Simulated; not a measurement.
Consider this model of molten Si60O30. The frame is taken from the liquid, at a set temperature of 3200 K (mean kinetic temperature of the stretch 3443 K), run with the CHGNet potential and a short-range wall. O atoms were pushed apart under 1.9 Å during the dynamics, to hinder bonds among them. The volume is set by the preparation, not predicted. It is a model cell: composition and starting density were chosen by hand, and all elements were melted together. Formal charges leave 180 electrons over. Levels lie close to the Fermi energy in this frame, and no moments were tried. The stretch lasted under a few ps.

```
CELL_PARAMETERS angstrom
     11.77519     0.00000     0.00000
      0.00000    11.77519     0.00000
      0.00000     0.00000    11.77519
ATOMIC_POSITIONS crystal
  Si 0.74643 0.76365 0.37972
  Si 0.19889 0.34290 0.01872
  Si 0.98781 0.20794 0.16193
  Si 0.67885 0.58587 0.95522
  Si 0.62698 0.01852 0.87247
  Si 0.73948 0.50318 0.44775
  Si 0.96894 0.12776 0.42704
  Si 0.95827 0.72968 0.95329
  Si 0.89260 0.82613 0.67103
  Si 0.44895 0.07599 0.20212
  Si 0.33701 0.32571 0.14094
  Si 0.16638 0.89540 0.85147
  Si 0.08569 0.90903 0.11669
  Si 0.54518 0.98944 0.46039
  Si 0.10761 0.03402 0.74884
  Si 0.40082 0.21021 0.51033
  Si 0.56922 0.52803 0.14374
  Si 0.19372 0.17610 0.58893
  Si 0.94156 0.23285 0.87013
  Si 0.19218 0.11024 0.37766
  Si 0.33738 0.63358 0.69864
  Si 0.95031 0.11224 0.62570
  Si 0.62853 0.03052 0.26981
  Si 0.99175 0.66220 0.48408
  Si 0.78812 0.04380 0.46888
  Si 0.94857 0.55377 0.11104
  Si 0.13981 0.33188 0.83611
  Si 0.10318 0.64008 0.17780
  Si 0.63656 0.39908 0.93133
  Si 0.75536 0.43520 0.65065
  Si 0.87817 0.30915 0.31407
  Si 0.13774 0.73199 0.36308
  Si 0.87652 0.63643 0.78470
  Si 0.01948 0.48713 0.94247
  Si 0.10623 0.91525 0.58443
  Si 0.95591 0.89290 0.42690
  Si 0.20219 0.39677 0.41979
  Si 0.45952 0.66861 0.03080
  Si 0.25815 0.03889 0.10684
  Si 0.20335 0.23449 0.25271
  Si 0.83375 0.92105 0.22003
  Si 0.72529 0.31786 0.44628
  Si 0.45058 0.86386 0.72302
  Si 0.74832 0.17881 0.05315
  Si 0.73878 0.42041 0.15720
  Si 0.93989 0.00849 0.85745
  Si 0.73368 0.13311 0.64172
  Si 0.33643 0.84960 0.98014
  Si 0.35359 0.60720 0.45265
  Si 0.49111 0.45441 0.80319
  Si 0.33467 0.80334 0.36575
  Si 0.55757 0.85544 0.33189
  Si 0.37669 0.23077 0.96099
  Si 0.35872 0.20891 0.77555
  Si 0.86415 0.44764 0.83298
  Si 0.10225 0.74368 0.77381
  Si 0.59515 0.71110 0.55868
  Si 0.56964 0.29966 0.37295
  Si 0.31318 0.92764 0.53415
  Si 0.08714 0.45233 0.62988
  O  0.21061 0.66435 0.75098
  O  0.26117 0.29767 0.58168
  O  0.35911 0.77421 0.65236
  O  0.32678 0.47673 0.40824
  O  0.08355 0.31906 0.14393
  O  0.66468 0.13119 0.76214
  O  0.69239 0.28219 0.64864
  O  0.43501 0.14445 0.61780
  O  0.90261 0.14799 0.04324
  O  0.87869 0.20818 0.75588
  O  0.61040 0.37509 0.22449
  O  0.42887 0.56690 0.79210
  O  0.48492 0.94654 0.58106
  O  0.41424 0.33322 0.77035
  O  0.42748 0.54844 0.10436
  O  0.42846 0.79990 0.09988
  O  0.09919 0.85630 0.26076
  O  0.56658 0.74595 0.69466
  O  0.70470 0.30160 0.02661
  O  0.36741 0.56090 0.58052
  O  0.09798 0.59707 0.59496
  O  0.26657 0.89386 0.10012
  O  0.45285 0.73943 0.89276
  O  0.74321 0.04871 0.19466
  O  0.08687 0.37953 0.50653
  O  0.66103 0.09055 0.99073
  O  0.93420 0.92162 0.10960
  O  0.55438 0.17819 0.32004
  O  0.61863 0.46944 0.71149
  O  0.10897 0.04642 0.08951
```

The numbers are results of PBE, scalar-relativistic without spin-orbit coupling (plane waves to 420 eV, PAW), not measurements. Sampling: the zone centre alone; Fermi-Dirac width 0.1 eV; no spin polarisation. One k-point is coarse where levels lie close to the Fermi energy, as here: forces can move by some tenths of an eV/Å on a denser mesh.

### Question
What static pressure (without the ions' kinetic part) does the frame have on this sampling and cutoff?

### Answer
-16.8 kbar

### Question
Give the DFT forces beside those of the CHGNet potential, and the mean absolute difference of the components.

### Answer

```json
[
 {"atom": "Si1", "Fx": "-0.27", "Fy": "0.63", "Fz": "-0.06", "Fx CHGNet": "-0.11", "Fy CHGNet": "0.16", "Fz CHGNet": "0.01"},
 {"atom": "Si2", "Fx": "-1.63", "Fy": "-0.15", "Fz": "0.31", "Fx CHGNet": "-1.45", "Fy CHGNet": "0.51", "Fz CHGNet": "0.19"},
 {"atom": "Si3", "Fx": "-0.33", "Fy": "0.03", "Fz": "0.77", "Fx CHGNet": "-0.11", "Fy CHGNet": "0.00", "Fz CHGNet": "0.21"},
 {"atom": "Si4", "Fx": "0.41", "Fy": "0.66", "Fz": "0.82", "Fx CHGNet": "-0.21", "Fy CHGNet": "-0.01", "Fz CHGNet": "0.59"},
 {"atom": "Si5", "Fx": "0.89", "Fy": "1.39", "Fz": "-1.87", "Fx CHGNet": "0.82", "Fy CHGNet": "2.09", "Fz CHGNet": "-2.10"},
 {"atom": "Si6", "Fx": "0.80", "Fy": "2.29", "Fz": "0.94", "Fx CHGNet": "0.30", "Fy CHGNet": "1.77", "Fz CHGNet": "0.31"},
 {"atom": "Si7", "Fx": "0.55", "Fy": "0.27", "Fz": "-1.22", "Fx CHGNet": "0.25", "Fy CHGNet": "0.38", "Fz CHGNet": "-0.71"},
 {"atom": "Si8", "Fx": "0.68", "Fy": "-0.74", "Fz": "0.16", "Fx CHGNet": "0.22", "Fy CHGNet": "-1.03", "Fz CHGNet": "-0.04"},
 {"atom": "Si9", "Fx": "0.95", "Fy": "-0.48", "Fz": "-0.03", "Fx CHGNet": "0.45", "Fy CHGNet": "0.01", "Fz CHGNet": "-0.13"},
 {"atom": "Si10", "Fx": "-1.06", "Fy": "1.24", "Fz": "-0.21", "Fx CHGNet": "0.17", "Fy CHGNet": "0.43", "Fz CHGNet": "0.13"},
 {"atom": "Si11", "Fx": "2.56", "Fy": "-0.11", "Fz": "0.94", "Fx CHGNet": "1.34", "Fy CHGNet": "-0.92", "Fz CHGNet": "0.32"},
 {"atom": "Si12", "Fx": "1.28", "Fy": "0.51", "Fz": "2.84", "Fx CHGNet": "1.04", "Fy CHGNet": "0.07", "Fz CHGNet": "1.83"},
 {"atom": "Si13", "Fx": "-2.72", "Fy": "-2.91", "Fz": "1.23", "Fx CHGNet": "-1.91", "Fy CHGNet": "-0.83", "Fz CHGNet": "1.88"},
 {"atom": "Si14", "Fx": "0.57", "Fy": "0.56", "Fz": "1.77", "Fx CHGNet": "0.13", "Fy CHGNet": "0.17", "Fz CHGNet": "2.08"},
 {"atom": "Si15", "Fx": "-0.38", "Fy": "2.41", "Fz": "-1.74", "Fx CHGNet": "-0.53", "Fy CHGNet": "1.60", "Fz CHGNet": "-0.99"},
 {"atom": "Si16", "Fx": "-0.74", "Fy": "1.90", "Fz": "-2.90", "Fx CHGNet": "-1.59", "Fy CHGNet": "2.01", "Fz CHGNet": "-1.31"},
 {"atom": "Si17", "Fx": "0.08", "Fy": "0.29", "Fz": "-0.16", "Fx CHGNet": "-0.46", "Fy CHGNet": "0.18", "Fz CHGNet": "0.29"},
 {"atom": "Si18", "Fx": "-1.29", "Fy": "-1.47", "Fz": "0.29", "Fx CHGNet": "-0.52", "Fy CHGNet": "-0.80", "Fz CHGNet": "-0.54"},
 {"atom": "Si19", "Fx": "2.18", "Fy": "0.66", "Fz": "1.65", "Fx CHGNet": "2.04", "Fy CHGNet": "0.90", "Fz CHGNet": "1.57"},
 {"atom": "Si20", "Fx": "-0.10", "Fy": "-2.94", "Fz": "3.31", "Fx CHGNet": "-0.47", "Fy CHGNet": "-2.45", "Fz CHGNet": "3.01"},
 {"atom": "Si21", "Fx": "0.79", "Fy": "1.88", "Fz": "0.24", "Fx CHGNet": "0.39", "Fy CHGNet": "0.44", "Fz CHGNet": "0.58"},
 {"atom": "Si22", "Fx": "-0.30", "Fy": "-0.24", "Fz": "1.38", "Fx CHGNet": "-0.06", "Fy CHGNet": "0.05", "Fz CHGNet": "0.90"},
 {"atom": "Si23", "Fx": "-1.09", "Fy": "0.60", "Fz": "1.19", "Fx CHGNet": "-1.45", "Fy CHGNet": "0.84", "Fz CHGNet": "0.12"},
 {"atom": "Si24", "Fx": "0.23", "Fy": "-0.11", "Fz": "1.49", "Fx CHGNet": "1.14", "Fy CHGNet": "-0.43", "Fz CHGNet": "1.39"},
 {"atom": "Si25", "Fx": "-0.99", "Fy": "-0.72", "Fz": "0.38", "Fx CHGNet": "-0.15", "Fy CHGNet": "-0.53", "Fz CHGNet": "-0.13"},
 {"atom": "Si26", "Fx": "-1.26", "Fy": "-0.04", "Fz": "-0.32", "Fx CHGNet": "-0.96", "Fy CHGNet": "0.58", "Fz CHGNet": "0.04"},
 {"atom": "Si27", "Fx": "-0.50", "Fy": "-0.31", "Fz": "-0.23", "Fx CHGNet": "-0.89", "Fy CHGNet": "-0.10", "Fz CHGNet": "-0.06"},
 {"atom": "Si28", "Fx": "0.77", "Fy": "0.44", "Fz": "0.08", "Fx CHGNet": "0.83", "Fy CHGNet": "0.27", "Fz CHGNet": "0.47"},
 {"atom": "Si29", "Fx": "-0.27", "Fy": "0.19", "Fz": "-0.88", "Fx CHGNet": "0.02", "Fy CHGNet": "0.45", "Fz CHGNet": "-0.57"},
 {"atom": "Si30", "Fx": "-3.30", "Fy": "-1.64", "Fz": "1.06", "Fx CHGNet": "-3.41", "Fy CHGNet": "-2.12", "Fz CHGNet": "1.20"},
 {"atom": "Si31", "Fx": "0.13", "Fy": "-0.44", "Fz": "-0.46", "Fx CHGNet": "-0.22", "Fy CHGNet": "-0.48", "Fz CHGNet": "0.01"},
 {"atom": "Si32", "Fx": "0.53", "Fy": "1.33", "Fz": "-2.05", "Fx CHGNet": "-0.25", "Fy CHGNet": "1.24", "Fz CHGNet": "-2.19"},
 {"atom": "Si33", "Fx": "0.35", "Fy": "1.59", "Fz": "0.11", "Fx CHGNet": "0.08", "Fy CHGNet": "0.96", "Fz CHGNet": "0.24"},
 {"atom": "Si34", "Fx": "0.62", "Fy": "0.56", "Fz": "-0.37", "Fx CHGNet": "0.70", "Fy CHGNet": "0.11", "Fz CHGNet": "-0.77"},
 {"atom": "Si35", "Fx": "-0.24", "Fy": "-0.51", "Fz": "-0.14", "Fx CHGNet": "-0.43", "Fy CHGNet": "-0.17", "Fz CHGNet": "-0.14"},
 {"atom": "Si36", "Fx": "-0.23", "Fy": "0.45", "Fz": "0.44", "Fx CHGNet": "-0.35", "Fy CHGNet": "0.13", "Fz CHGNet": "0.55"},
 {"atom": "Si37", "Fx": "0.81", "Fy": "-1.46", "Fz": "-0.83", "Fx CHGNet": "0.69", "Fy CHGNet": "-1.40", "Fz CHGNet": "-1.36"},
 {"atom": "Si38", "Fx": "1.66", "Fy": "3.50", "Fz": "-1.25", "Fx CHGNet": "0.56", "Fy CHGNet": "4.61", "Fz CHGNet": "-1.56"},
 {"atom": "Si39", "Fx": "1.11", "Fy": "2.07", "Fz": "-0.40", "Fx CHGNet": "-0.76", "Fy CHGNet": "0.41", "Fz CHGNet": "-0.17"},
 {"atom": "Si40", "Fx": "-0.08", "Fy": "2.80", "Fz": "-1.57", "Fx CHGNet": "0.25", "Fy CHGNet": "3.44", "Fz CHGNet": "-1.08"},
 {"atom": "Si41", "Fx": "1.54", "Fy": "0.01", "Fz": "-0.48", "Fx CHGNet": "1.14", "Fy CHGNet": "-0.07", "Fz CHGNet": "-1.21"},
 {"atom": "Si42", "Fx": "3.89", "Fy": "-1.30", "Fz": "2.55", "Fx CHGNet": "3.66", "Fy CHGNet": "-1.17", "Fz CHGNet": "2.24"},
 {"atom": "Si43", "Fx": "1.68", "Fy": "-0.93", "Fz": "-0.39", "Fx CHGNet": "1.92", "Fy CHGNet": "-1.93", "Fz CHGNet": "-1.74"},
 {"atom": "Si44", "Fx": "2.62", "Fy": "-3.73", "Fz": "1.75", "Fx CHGNet": "2.03", "Fy CHGNet": "-4.65", "Fz CHGNet": "0.85"},
 {"atom": "Si45", "Fx": "0.87", "Fy": "-0.67", "Fz": "1.30", "Fx CHGNet": "-0.11", "Fy CHGNet": "-0.82", "Fz CHGNet": "1.15"},
 {"atom": "Si46", "Fx": "0.08", "Fy": "-0.83", "Fz": "-0.87", "Fx CHGNet": "0.33", "Fy CHGNet": "-0.59", "Fz CHGNet": "-0.62"},
 {"atom": "Si47", "Fx": "-0.68", "Fy": "3.00", "Fz": "1.07", "Fx CHGNet": "-0.79", "Fy CHGNet": "3.33", "Fz CHGNet": "1.47"},
 {"atom": "Si48", "Fx": "2.38", "Fy": "-0.83", "Fz": "0.23", "Fx CHGNet": "2.93", "Fy CHGNet": "-1.75", "Fz CHGNet": "0.58"},
 {"atom": "Si49", "Fx": "0.04", "Fy": "0.72", "Fz": "-1.23", "Fx CHGNet": "0.16", "Fy CHGNet": "0.30", "Fz CHGNet": "-1.43"},
 {"atom": "Si50", "Fx": "4.80", "Fy": "-5.53", "Fz": "-1.78", "Fx CHGNet": "3.75", "Fy CHGNet": "-4.13", "Fz CHGNet": "-1.10"},
 {"atom": "Si51", "Fx": "0.24", "Fy": "-0.28", "Fz": "0.42", "Fx CHGNet": "0.37", "Fy CHGNet": "-0.21", "Fz CHGNet": "0.91"},
 {"atom": "Si52", "Fx": "0.01", "Fy": "-1.94", "Fz": "-0.79", "Fx CHGNet": "0.00", "Fy CHGNet": "-1.78", "Fz CHGNet": "-0.69"},
 {"atom": "Si53", "Fx": "-0.05", "Fy": "-1.19", "Fz": "3.28", "Fx CHGNet": "0.02", "Fy CHGNet": "-0.43", "Fz CHGNet": "2.05"},
 {"atom": "Si54", "Fx": "-1.04", "Fy": "-1.43", "Fz": "-2.56", "Fx CHGNet": "0.21", "Fy CHGNet": "-2.00", "Fz CHGNet": "-2.06"},
 {"atom": "Si55", "Fx": "-1.66", "Fy": "-0.94", "Fz": "-0.58", "Fx CHGNet": "-0.64", "Fy CHGNet": "-0.21", "Fz CHGNet": "0.23"},
 {"atom": "Si56", "Fx": "-2.98", "Fy": "-0.76", "Fz": "-1.13", "Fx CHGNet": "-1.83", "Fy CHGNet": "-0.88", "Fz CHGNet": "-0.39"},
 {"atom": "Si57", "Fx": "0.30", "Fy": "0.14", "Fz": "1.01", "Fx CHGNet": "0.32", "Fy CHGNet": "0.04", "Fz CHGNet": "1.04"},
 {"atom": "Si58", "Fx": "-3.89", "Fy": "2.02", "Fz": "-1.92", "Fx CHGNet": "-2.82", "Fy CHGNet": "3.26", "Fz CHGNet": "-2.27"},
 {"atom": "Si59", "Fx": "-0.50", "Fy": "-0.24", "Fz": "-0.92", "Fx CHGNet": "0.09", "Fy CHGNet": "-0.74", "Fz CHGNet": "-0.65"},
 {"atom": "Si60", "Fx": "-1.03", "Fy": "1.82", "Fz": "0.27", "Fx CHGNet": "-0.52", "Fy CHGNet": "1.41", "Fz CHGNet": "0.06"},
 {"atom": "O61", "Fx": "2.67", "Fy": "-2.59", "Fz": "0.44", "Fx CHGNet": "2.36", "Fy CHGNet": "-1.50", "Fz CHGNet": "0.49"},
 {"atom": "O62", "Fx": "1.64", "Fy": "0.53", "Fz": "-1.14", "Fx CHGNet": "2.09", "Fy CHGNet": "-0.02", "Fz CHGNet": "-1.24"},
 {"atom": "O63", "Fx": "0.08", "Fy": "-1.18", "Fz": "0.83", "Fx CHGNet": "0.07", "Fy CHGNet": "0.21", "Fz CHGNet": "0.94"},
 {"atom": "O64", "Fx": "-1.87", "Fy": "-0.63", "Fz": "-1.10", "Fx CHGNet": "-1.80", "Fy CHGNet": "-1.00", "Fz CHGNet": "-0.57"},
 {"atom": "O65", "Fx": "-0.19", "Fy": "-1.25", "Fz": "-1.06", "Fx CHGNet": "-0.22", "Fy CHGNet": "-1.20", "Fz CHGNet": "-1.27"},
 {"atom": "O66", "Fx": "-0.97", "Fy": "-3.81", "Fz": "2.41", "Fx CHGNet": "-1.18", "Fy CHGNet": "-4.64", "Fz CHGNet": "3.16"},
 {"atom": "O67", "Fx": "1.88", "Fy": "0.30", "Fz": "-2.84", "Fx CHGNet": "2.54", "Fy CHGNet": "1.34", "Fz CHGNet": "-3.20"},
 {"atom": "O68", "Fx": "0.47", "Fy": "0.06", "Fz": "3.39", "Fx CHGNet": "-0.11", "Fy CHGNet": "0.15", "Fz CHGNet": "3.90"},
 {"atom": "O69", "Fx": "-1.52", "Fy": "1.96", "Fz": "0.63", "Fx CHGNet": "-2.25", "Fy CHGNet": "2.15", "Fz CHGNet": "0.59"},
 {"atom": "O70", "Fx": "-0.60", "Fy": "-0.48", "Fz": "-3.14", "Fx CHGNet": "-0.76", "Fy CHGNet": "-1.03", "Fz CHGNet": "-2.70"},
 {"atom": "O71", "Fx": "-0.76", "Fy": "0.93", "Fz": "0.40", "Fx CHGNet": "-0.15", "Fy CHGNet": "0.52", "Fz CHGNet": "0.16"},
 {"atom": "O72", "Fx": "-4.34", "Fy": "3.06", "Fz": "-1.80", "Fx CHGNet": "-3.89", "Fy CHGNet": "2.94", "Fz CHGNet": "-2.06"},
 {"atom": "O73", "Fx": "-1.03", "Fy": "-1.19", "Fz": "0.79", "Fx CHGNet": "-0.85", "Fy CHGNet": "-1.36", "Fz CHGNet": "0.85"},
 {"atom": "O74", "Fx": "1.60", "Fy": "3.45", "Fz": "-0.76", "Fx CHGNet": "1.29", "Fy CHGNet": "2.98", "Fz CHGNet": "-0.76"},
 {"atom": "O75", "Fx": "-0.29", "Fy": "0.40", "Fz": "-0.35", "Fx CHGNet": "0.95", "Fy CHGNet": "0.38", "Fz CHGNet": "-0.44"},
 {"atom": "O76", "Fx": "0.38", "Fy": "-2.95", "Fz": "-2.47", "Fx CHGNet": "0.70", "Fy CHGNet": "-3.15", "Fz CHGNet": "-2.84"},
 {"atom": "O77", "Fx": "-0.52", "Fy": "0.10", "Fz": "-0.81", "Fx CHGNet": "0.14", "Fy CHGNet": "-0.06", "Fz CHGNet": "-0.89"},
 {"atom": "O78", "Fx": "0.13", "Fy": "1.13", "Fz": "-1.81", "Fx CHGNet": "-0.27", "Fy CHGNet": "1.56", "Fz CHGNet": "-0.95"},
 {"atom": "O79", "Fx": "-0.45", "Fy": "2.33", "Fz": "0.01", "Fx CHGNet": "-0.17", "Fy CHGNet": "2.60", "Fz CHGNet": "-0.13"},
 {"atom": "O80", "Fx": "-0.74", "Fy": "0.80", "Fz": "3.53", "Fx CHGNet": "-0.17", "Fy CHGNet": "0.85", "Fz CHGNet": "2.80"},
 {"atom": "O81", "Fx": "-1.49", "Fy": "-1.74", "Fz": "-1.80", "Fx CHGNet": "-2.08", "Fy CHGNet": "-1.14", "Fz CHGNet": "-1.73"},
 {"atom": "O82", "Fx": "-2.64", "Fy": "1.55", "Fz": "0.96", "Fx CHGNet": "-2.80", "Fy CHGNet": "1.84", "Fz CHGNet": "0.48"},
 {"atom": "O83", "Fx": "-1.88", "Fy": "-0.26", "Fz": "3.53", "Fx CHGNet": "-1.85", "Fy CHGNet": "-0.29", "Fz CHGNet": "3.92"},
 {"atom": "O84", "Fx": "1.74", "Fy": "0.05", "Fz": "-1.43", "Fx CHGNet": "1.33", "Fy CHGNet": "-0.07", "Fz CHGNet": "-0.54"},
 {"atom": "O85", "Fx": "0.19", "Fy": "1.66", "Fz": "-0.46", "Fx CHGNet": "-0.06", "Fy CHGNet": "1.69", "Fz CHGNet": "-0.28"},
 {"atom": "O86", "Fx": "0.55", "Fy": "0.18", "Fz": "-0.26", "Fx CHGNet": "0.70", "Fy CHGNet": "0.26", "Fz CHGNet": "-0.07"},
 {"atom": "O87", "Fx": "-0.64", "Fy": "0.00", "Fz": "2.01", "Fx CHGNet": "-0.08", "Fy CHGNet": "-0.14", "Fz CHGNet": "1.71"},
 {"atom": "O88", "Fx": "0.02", "Fy": "-3.75", "Fz": "-2.46", "Fx CHGNet": "0.26", "Fy CHGNet": "-3.07", "Fz CHGNet": "-2.30"},
 {"atom": "O89", "Fx": "-0.72", "Fy": "0.48", "Fz": "0.29", "Fx CHGNet": "-0.35", "Fy CHGNet": "0.08", "Fz CHGNet": "0.03"},
 {"atom": "O90", "Fx": "1.51", "Fy": "-0.22", "Fz": "0.53", "Fx CHGNet": "1.27", "Fy CHGNet": "-0.36", "Fz CHGNet": "0.45"}
]
```
(forces in eV/Å)
Mean absolute difference 0.435 eV/Å against an r.m.s. DFT component of 1.55 eV/Å.
